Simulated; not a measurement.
The parent structure is BP in the zinc blende structure (space group F-43m, No. 216).

```xyz
2
Lattice="0.0000 2.2742 2.2742 2.2742 0.0000 2.2742 2.2742 2.2742 0.0000" Properties=species:S:1:pos:R:3 pbc="T T T"
B      0.0000     0.0000     0.0000
P      1.1371     1.1371     1.1371
```

Cartesian axes are those of the cell as printed.

Calculations: PBE, without spin-orbit coupling.

Before the change:

| Property | Value |
|---|---|
| Band gap | 1.25 eV |

Perturbation: biaxial strain −0.42 %, plane normal [111], relaxed out of plane (Cartesian); in-plane vectors clamped, the third vector and the atoms free.

Question: What happens to the in-plane stress?

Answer: The mean in-plane stress (compression positive) is +1.9 GPa.

Question: Estimate the effect on the out-of-plane strain.

Answer: The out-of-plane strain comes out as +0.08 %.

Question: Predict the new band gap.

Answer: The band gap decreases by 0.03 eV to 1.22 eV.

Whether these cells are dynamically stable was not tested.
